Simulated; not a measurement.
A series of runs on the (101) slab of SrTiO3 (cut from a parent of space group no. 221; 15 atoms in the cell)

```yaml
crystal:
  lattice:
    - [3.99995, 0.00000, 0.00000]
    - [0.00000, 5.65679, 0.00000]
    - [0.00000, 0.00000, 18.91680]
  atoms:
    - { symbol: Sr, position: [0.00000, 0.46738, 0.39031] }
    - { symbol: Sr, position: [0.00000, 0.96738, 0.53656] }
    - { symbol: Sr, position: [0.00000, 0.46738, 0.68282] }
    - { symbol: Ti, position: [0.50000, 0.96738, 0.39031] }
    - { symbol: Ti, position: [0.50000, 0.46738, 0.53656] }
    - { symbol: Ti, position: [0.50000, 0.96738, 0.68282] }
    - { symbol: O, position: [0.00000, 0.96738, 0.39031] }
    - { symbol: O, position: [0.50000, 0.21738, 0.31718] }
    - { symbol: O, position: [0.50000, 0.71738, 0.31718] }
    - { symbol: O, position: [0.00000, 0.46738, 0.53656] }
    - { symbol: O, position: [0.50000, 0.71738, 0.46343] }
    - { symbol: O, position: [0.50000, 0.21738, 0.46343] }
    - { symbol: O, position: [0.00000, 0.96738, 0.68282] }
    - { symbol: O, position: [0.50000, 0.21738, 0.60969] }
    - { symbol: O, position: [0.50000, 0.71738, 0.60969] }
```

Base run A: the program with PBE, PAW files, self-consistent single point.

Its settings: kpoints.mp_grid.grid = 3 3 1; hamiltonian.xc = pbe; hamiltonian.pseudopotentials = {kind: paw} (the program's default PAW files); scf.occupations.method = cold; scf.occupations.width = 0.136 eV.

The starting cell comes from a database of computed structures (which also holds hypothetical and non-ambient phases and stackings), without a prior relaxation at this level. The slab is cut from that crystal, and its faces are unrelaxed. Its lattice was rescaled in the plane by a random factor within 2.5 % of one. Spin polarisation is off, so a magnetic state, if there is one, cannot be reached. The two faces of this cut differ, and no dipole correction was used. In the base run, forces exceed 1 eV/Å. Without a gap this mesh is coarse (it stands for a supercell whose shortest in-plane vector is 12 Å).

ΔF is the free energy per atom less that of run A. 

Run A gave: largest force (eV/Å) 4.963; iterations 25.

Runs:
- B: scf.mixing.preconditioner: default (the program chose LDOS) → none
- C: scf.mixing.preconditioner: default (the program chose LDOS) → kerker
- D: scf.mixing.preconditioner: default (the program chose LDOS) → kerker_dos
- E: scf.mixing.preconditioner: default (the program chose LDOS) → resta; scf.mixing.eps_inf: default → 5
- F: scf.mixing.preconditioner: default (the program chose LDOS) → ldos
- G: scf.mixing.preconditioner: default (the program chose LDOS) → local_kerker
- H: scf.mixing.preconditioner: default (the program chose LDOS) → kerker; scf.mixing.q_tf: default → 0.2
- I: scf.mixing.preconditioner: default (the program chose LDOS) → kerker; scf.mixing.q_tf: default → 0.5
- J: scf.mixing.preconditioner: default (the program chose LDOS) → kerker; scf.mixing.q_tf: default → 1.5

Question: Which runs reach the base run's state, and which is quickest in iterations?

Answer: Runs B, C, D, E, F, G, H, I, J reached the same state as A (within 1 meV/atom). The fewest iterations to that state were 23 (G); the most were 56 (C). G's lead over E (24) and A (25) is too small to rank them: A and F both use LDOS, yet take 25 and 30.

| run | ΔF (meV/atom) | largest force (eV/Å) | iterations |
|---|---|---|---|
| A | 0.00 | 4.963 | 25 |
| B | 0.00 | 4.963 | 33 |
| C | 0.00 | 4.963 | 56 |
| D | 0.00 | 4.963 | 53 |
| E | 0.00 | 4.963 | 24 |
| F | 0.00 | 4.963 | 30 |
| G | 0.00 | 4.963 | 23 |
| H | 0.00 | 4.963 | 32 |
| I | 0.00 | 4.963 | 34 |
| J | 0.00 | 4.963 | 44 |

Keys are those of the program.
